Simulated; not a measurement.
Consider the formation energy of ZrTa (CsCl type, Pm-3m) from the elements. Reaction: Zr (hcp) + Ta (bcc) → ZrTa (CsCl type). A negative value means that the right-hand side lies lower. The value is per atom of the solid.

ZrTa (CsCl type, Pm-3m), 2 atoms in the cell; this is a structure built by hand that this text hasn't matched to a measured one, k-point mesh 14×14×14 on the run's own vectors.
```xyz
2
Lattice="3.4431 0.0000 0.0000 0.0000 3.4431 0.0000 0.0000 0.0000 3.4431" Properties=species:S:1:pos:R:3 pbc="T T T"
Ta     0.0000     0.0000     0.0000
Zr     1.7216     1.7216     1.7216
```

Zr (hcp, P6₃/mmc), 2 atoms in the cell, k-point mesh 24×24×12 on the run's own vectors. Conventional cell: a = 3.2306 Å, b = 3.2306 Å, c = 5.1778 Å, α = 90.00°, β = 90.00°, γ = 120.00°.

Ta (bcc, Im-3m), 1 atom in the cell, k-point mesh 26×26×26 on the run's own vectors. Conventional cell: a = 3.320 Å, b = 3.320 Å, c = 3.320 Å, α = 90.00°, β = 90.00°, γ = 90.00°.

Plane-wave PAW calculations with the program, its default PAW set, cutoff 420 eV. The structures are at rest with PBE. Neutral cells; Fermi-Dirac smearing of at most 0.10 eV in the solids, energies taken to zero width. A dispersion term (D3(BJ), or D4 for r2SCAN) was computed beside these levels and is taken off wherever the name lacks it. Static lattices, no vibrational contributions. Spin-orbit coupling is left out.

Task: What value does PBE give?

Result: 0.20 eV/atom, for Zr (hcp) + Ta (bcc) → ZrTa (CsCl type).
